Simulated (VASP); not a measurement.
## HfC: energy against strain

HfC (rock salt, Fm-3m, 12.546 Å³/atom and stress up to 0.09 GPa in the relaxed cell, cube axes along x, y and z) under a strain ε along a cube axis (axis z), the other axes held. PBE in VASP (plane waves, PAW), 600 eV, 16×16×16 Γ-centred mesh, Methfessel-Paxton smearing 0.10 eV; ions are relaxed, or left where forces stay under 0.02 eV/Å, within the symmetry of each cell.

Here s stands for strain and y for E less E0.

| strain (%) | E less E0 (meV/atom) |
|---|---|
| -3.00 | ? |
| -1.50 | 4.61 |
| -1.00 | 2.01 |
| -0.50 | 0.50 |
| 0.00 | 0.00 |
| 0.50 | 0.46 |
| 1.00 | 1.83 |
| 1.50 | 4.08 |

The 7 complete rows are fitted with a parabola, y against s. Least squares gives y = -0.005 - 0.1421·s + 1.9319·s². Residuals (row less fit): 0.055, -0.059, -0.049, 0.005, 0.053, 0.045, -0.049; standard error 0.064 (degrees of freedom: 4). Twice the quadratic coefficient over the volume, 2 × 1.9319 meV × 10⁴ × 0.1602 / 12.546 Å³, is the elastic constant C11 = about 490 GPa.

### Question
Estimate the missing y (s = -3.00); what did the run itself give?

### Answer
y = -0.005 - 0.1421 × (-3.0) + 1.9319 × (-3.0)² = 17.808 meV/atom. The calculation gives 19.61 meV/atom, 1.802 meV/atom above the prediction (9.2 % of the range of y in the table). The row lies outside the fitted rows, so this is an extrapolation. From the scatter of the fitted rows alone, a prediction at this place has a standard error of 0.243 meV/atom, so the miss is 7.4 times that.

A polynomial of degree 3 through the 12 other runs of the series gives 19.42 there, so most of the miss is curvature that the fit leaves out. In a metal these values are sensitive to mesh and smearing; energies are taken to zero smearing, stresses follow the free energy. Rows are the converged runs of the series near zero and its far end, less any whose ions stayed unrelaxed beside relaxed ones; series whose fitted rows scatter by over a few per cent of the range, as at a crossing or softening among them, aren't shown in this form. Most that stay on the fit to the last digits aren't either.
